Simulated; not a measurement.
Results of dielectric-dependent PBEsol hybrid (PAW) for 1T (CdI2-type) MgBr2.

Run with plane-wave cutoff 460 eV, 9×9×4 k mesh (along the axes of the cell as run), Fermi–Dirac smearing 0.01 eV, scalar-relativistic PAW data made under PBE.

Cell (relaxed with PBEsol):

MgBr$_{2}$ has the trigonal space group P-3m1 (No. 164), the CdI2 type structure, Pearson symbol hP3. Lattice parameters: a = b = 3.818 Å, c = 6.606 Å, α = β = 90.00°, γ = 120.00°. Mg on 1a is coordinated by 6 Br at 2.669 Å (octahedral). Br on 2d sees 3 Mg at 2.669 Å (trigonal pyramidal). (Neighbours: up to the widest gap in distance over summed covalent radii, below 1.35, at either atom; cation-cation and far metal-metal contacts left out.)

Problem. Predict the band gap.

Solution. 
- band gap: 6.77 eV (on the SCF k mesh)

Note: for a layered or molecular solid the relaxed cell lies over 5 % above the published volume, where the minimum can be shallow; the cell comes from a level without a dispersion term, which matters for the spacing of layers, chains or molecules; cell and atoms aren't relaxed at this level (largest force component 0.13 eV/Å, pressure -0.6 GPa).

Spin–orbit coupling is not included.

Computed values are for the static lattice.

The result took roughly 4 core-minutes.
